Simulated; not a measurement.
**V_O+Y_Zr+Y_Zr in metastable polar orthorhombic ZrO2**

Calculation: PBE, PAW (plane waves to 420 eV). The supercell holds 96 host sites (2×2×2 repeats of the unit cell), with a 2×2×2 shifted k-point sampling for the final energies. Sites at the start: the O(1,3-fold) site; Zr 2.16 Å away; Zr 2.18 Å away. Finite-size correction: monopole term and site-potential alignment. Dielectric constants: PBE linear response of the host. Finite-size and sampling errors can reach tenths of an eV here.  Spin–orbit coupling is left out. Each state is the lowest found from its start.

| charge | moment (μB) | point group | largest move off a lattice site (Å) | image correction with alignment (eV) |
|---|---|---|---|---|
| +1* | 1.0 | C1 | 0.37 | – |
| 0 | not spin-polarised | C1 | 0.37 | 0.00 |
| −1 | 1.0 | C1 | 0.16 | 0.15 |

* At this level the carrier isn't localised at the defect: at charge +1 holes occupy the valence band. Such a state is shallow or no state of the defect, and this cell gives it no level.

Point groups are those of the whole cell at tolerances of 0.03 and 0.1 Å ("near" where only the looser one holds); none is given for unsettled states.

Transition levels above the valence-band maximum: ε(0/−1) = 2.91 eV. On the lower envelope of the bound states, inside the gap: (0/−1) at 2.91 eV.

Flagged in the runs: a host whose relaxation on this sampling wasn't shown to rest, a strain field that reaches the edge of the cell.

All states together cost about 2.3 core-hours (a rough figure).
